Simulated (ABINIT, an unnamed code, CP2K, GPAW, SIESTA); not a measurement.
# Mg2Ge (Fm-3m, 3 atoms in the cell) computed with different codes at matched settings

Band-structure calculation.

```
CELL_PARAMETERS angstrom
      0.00000     3.19500     3.19500
      3.19500     0.00000     3.19500
      3.19500     3.19500     0.00000
ATOMIC_POSITIONS crystal
  Mg 0.25000 0.25000 0.25000
  Mg 0.75000 0.75000 0.75000
  Ge 0.00000 0.00000 0.00000
```

Shared settings, as the unnamed code writes them: kpoints.mp_grid.grid = 7 7 7; scf.occupations.method = fermi_dirac; scf.occupations.width = 0.0015 Ry. Potentials and cutoffs stand in the table.

```csv
code,model,gap along the path (eV),smallest direct gap (eV),cutoff
unnamed code,"PBE, default PAW files",0.15,1.03,30.9 Ry
ABINIT,"PBE, norm-conserving pseudopotentials (PseudoDojo nc-sr-05 PBE standard)",0.14,1.01,84 Ry
GPAW,"PBE, GPAW PAW datasets PBE (gpaw-data 1.0.1)",0.13,1.05,850 eV
SIESTA,"GGA PBE, numerical atomic orbitals DZP, PseudoDojo PBE standard norm-conserving potentials (rewritten from UPF to PSML)",0.05,0.99,grid 400 Ry
CP2K,"PBE, GPW, DZVP-MOLOPT-PBE-GTH basis, GTH-PBE potentials (POTENTIAL_UZH)",0.46,0.85,grid 1000 Ry
```

The spread over the programs that give each value: gap along the path within 0.41 eV; smallest direct gap within 0.20 eV.

SIESTA and CP2K use small atom-centred bases, whose incompleteness enters pressures, forces and empty levels differently from a plane-wave cutoff.

In the gap along the path, CP2K stands apart from the plane-wave programs.

The starting cell has typed, rounded lattice constants, without a prior relaxation at this level.

Left out of this page: Quantum ESPRESSO and FLEUR (not drawn, or without a comparable value).

Keys are those of the unnamed code.
